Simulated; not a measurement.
Start from Li2S in the anti-fluorite structure (space group Fm-3m, No. 225; a = 5.655 Å). Axes: x, y, z lie along the cube axes.

One thing is altered: tensile biaxial strain of 2.50 % in the plane normal to [001], as in epitaxy on a mismatched substrate; the out-of-plane cell vector and the atoms relax.

Calculations: PBEsol, spin-orbit coupling left out.

**Question.** Give the band edges at the high-symmetry points of the new zone, measured from its valence-band maximum.

**Answer.** 
| point | valence edge (eV) | conduction edge (eV) |
|---|---|---|
| Γ | 0.00 | 3.95 |
| X | -1.42 | 3.21 |
| P | -1.82 | 5.38 |
| N | -0.48 | 5.78 |
| M | -1.60 | 3.07 |
| S | -1.36 | 4.10 |
| S₀ | -1.36 | 4.10 |
| R | -1.84 | 5.06 |
| G | -1.84 | 5.06 |

The gap is 3.07 eV, indirect, Γ → M.

No phonon test of stability was made. k-point labels follow each cell's own Brillouin zone.
